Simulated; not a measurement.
Output of an unnamed-code run (abridged):

```
WARN basis.ecutwfc = 420 eV, the default
WARN dft: RAYON_NUM_THREADS=1 ignored (pool sized by the plan → 1); use --threads N
Pseudopotentials: kind: paw
Pseudopotential: K, paw, valence charge 9
Pseudopotential: Al, paw, valence charge 3
Crystal: 4 atoms, lattice volume = 192.287 Å³
Basis set: ecut = 420 eV, 3791 PW (Γ), exchange–correlation on 80×80×80 points (8 copies of the dense FFT grid, shifted against one another)
Bands: 19, of which v1, the nominal top of the filled ones, is band 15 counted from 1 (14 counted from 0)
Symmetry: 48 space group operations
Space group: Pm-3m (ITA 221), of the structure as read, at distance tolerance 5.8e-5 Å
k-points: 10 of 125
PAW frozen core: K, regenerated for the run's functional, and the local potential with it
PAW frozen core: Al, regenerated for the run's functional, and the local potential with it
Initial density: superposition of atomic densities (chi_scale 0.1, normalization cell, long waves kept (reshape's long-wave potential 0.00 eV rms))
Initial wavefunctions: pseudopotential atomic-orbital guess
Eigensolver: davidson
Functional: x = pbesol(κ = 0.804, μ = 0.12345679012345678), c = pbesol(β = 0.046)
SCF iter   1: F=—  HF=-5071.354229 eV  |F-HF|=—  |Δ(HF+E_count)|=         —  Δρ=6.00e-3  dr2=2.42e-1  ethr=3.10e-3  ⟨swp⟩=6.4  Hψ=1041  notcnv=0
all-band conjugate gradients solve this SCF's bands
preconditioner: auto → Resta (q_TF=auto, 2.002 Å⁻¹)
SCF iter   2: F=—  HF=-5071.316390 eV  |F-HF|=—  |Δ(HF+E_count)|=   3.78e-2  Δρ=3.72e-3  dr2=8.74e-2  ethr=8.05e-4  ⟨swp⟩=1.2  Hψ=272  notcnv=0
SCF iter   3: F=—  HF=-5071.297219 eV  |F-HF|=—  |Δ(HF+E_count)|=   1.92e-2  Δρ=5.88e-4  dr2=1.55e-3  ethr=2.91e-4  ⟨swp⟩=2.2  Hψ=242  notcnv=0
SCF iter   4: F=—  HF=-5071.297012 eV  |F-HF|=—  |Δ(HF+E_count)|=   2.07e-4  Δρ=1.40e-4  dr2=5.65e-5  ethr=5.18e-6  ⟨swp⟩=2.6  Hψ=296  notcnv=0
SCF iter   5: F=—  HF=-5071.297050 eV  |F-HF|=—  |Δ(HF+E_count)|=   3.76e-5  Δρ=2.61e-5  dr2=2.08e-6  ethr=1.88e-7  ⟨swp⟩=2.0  Hψ=219  notcnv=0
SCF iter   6: F=-5071.297051 eV  HF=-5071.297051 eV  |F-HF|=2.02e-8  |Δ(HF+E_count)|=   7.66e-7  Δρ=5.16e-6  dr2=7.35e-8  ethr=3.33e-10  ⟨swp⟩=5.0  Hψ=830  notcnv=0
SCF 1 converged in 6 iterations: F = -5071.297051 eV  dr2 = 7.35e-8
SCF converged after 6 iterations
Free energy (F): -5071.297051 eV
Harris-Foulkes:  -5071.297051 eV  (|F-HF|=2.02e-8)
Internal energy: -5071.279392 eV  (E = F + TS)
E sigma→0 (E₀):  -5071.288221 eV
Entropy (-TS):   -0.017659 eV (-4.415 meV/atom)
Fermi energy:    2.813653 eV
--- Per-component energies (eV) ---
  E_band       = -388.573291
  E_kinetic    = 776.535700
  E_local      = -2115.067108  (includes V_loc(G=0)·N_el)
  E_nonlocal   = 52.496728
  E_hartree    = 751.835221
  E_xc         = -431.825547
  E_vxc        = -512.958359  (∫ρ·V_xc dr)
  E_paw        = -2742.847944  (= ΣΔE_a)
  E_vpaw       = -93.254630  (= ΣTr[D̂ρ^β])
  E_aug_tail   = -0.000014  (compensation charges beyond the density's cutoff)
  E_ewald      = -1362.749222
  E_core_change = 0.342795  (= ΣΔE_core)
  E_smearing   = -0.017659  (= −TS)
  E_closure    = 0.000000  (closes the sum)
  Σ components = -5071.297051   (vs F -5071.297051, Δ=0.00e0)
--- Forces (eV/Å), atoms counted from 1 ---
  atom   1  K      0.00000000     0.00000000     0.00000000
   [... zero for the other atoms too ...]
  max |Σ_I F_I| component: 1.32e-28 eV/Å
--- Stress (GPa, compression-positive) ---
       -0.403470       0.000000       0.000000
        0.000000      -0.403470       0.000000
        0.000000       0.000000      -0.403470
  P = ⅓ Tr σ = -0.4035 GPa (-4.035 kbar)
  The stress holds the Pulay correction. Without it, at fixed plane waves, as pw.x and ABINIT print it: P = -0.4058 GPa
--- Band table (eV; the first three rows and the last of 10) ---
  k-point 0: bands = ["-28.7742", "-28.7480", "-28.7480", "-12.4498", "-12.4498", "-12.4498", "-12.2644", "-12.2644", "-12.2644", "-12.2442", "-12.2442", "-12.2442", "-1.7706", "2.1850", "3.4295", "3.4295", "3.4295", "4.4122", "4.4122"]
  k-point 1: bands = ["-28.7720", "-28.7502", "-28.7480", "-12.4420", "-12.4420", "-12.4371", "-12.2683", "-12.2683", "-12.2657", "-12.2612", "-12.2483", "-12.2483", "-1.6643", "1.8877", "3.1749", "3.4072", "3.4072", "4.6101", "5.1316"]
  k-point 2: bands = ["-28.7668", "-28.7553", "-28.7480", "-12.4276", "-12.4276", "-12.4089", "-12.2963", "-12.2790", "-12.2790", "-12.2678", "-12.2520", "-12.2520", "-1.4591", "1.2989", "3.3716", "3.3716", "3.5458", "4.7045", "5.0451"]
  k-point 9: bands = ["-28.7583", "-28.7558", "-28.7558", "-12.5471", "-12.3578", "-12.3561", "-12.3561", "-12.3259", "-12.3259", "-12.2124", "-12.2124", "-12.2105", "-1.1837", "2.2993", "2.5663", "2.5663", "3.5432", "4.0063", "4.0063"]
```

The structure:

```xyz
4
Lattice="5.7719 0.0000 0.0000 0.0000 5.7719 0.0000 0.0000 0.0000 5.7719" Properties=species:S:1:pos:R:3 pbc="T T T"
K      0.0000     2.8859     2.8859
K      2.8859     0.0000     2.8859
K      2.8859     2.8859     0.0000
Al     0.0000     0.0000     0.0000
```

What input produced this log?

Other spellings and defaults could give the same log, and not every line can be read from it. The input that was run (DFT, PBEsol, plane waves, PAW files made with PBE):

Unnamed-code input:
```yaml
crystal:
  lattice:
    - [5.771870, 0.000000, 0.000000]
    - [0.000000, 5.771870, 0.000000]
    - [0.000000, 0.000000, 5.771870]
  atoms:
    - { symbol: K, position_ang: [0.000000, 2.885935, 2.885935] }
    - { symbol: K, position_ang: [2.885935, 0.000000, 2.885935] }
    - { symbol: K, position_ang: [2.885935, 2.885935, 0.000000] }
    - { symbol: Al, position_ang: [0.000000, 0.000000, 0.000000] }
kpoints:
  mp_grid: { grid: [5, 5, 5] }
hamiltonian:
  xc: pbesol
  pseudopotentials: { paw: { folder: ./paw }, kind: paw }
scf:
  occupations: { method: fermi_dirac, width: 0.05 }
output:
  forces: true
  eigenvalues: true
  stress: true
```

The starting cell comes from a database of computed structures (which also holds hypothetical and non-ambient phases and stackings), without a prior relaxation at this level. The unnamed code's pressure includes its estimate of the finite-basis (Pulay) stress.

The unnamed code is an electronic-structure program.
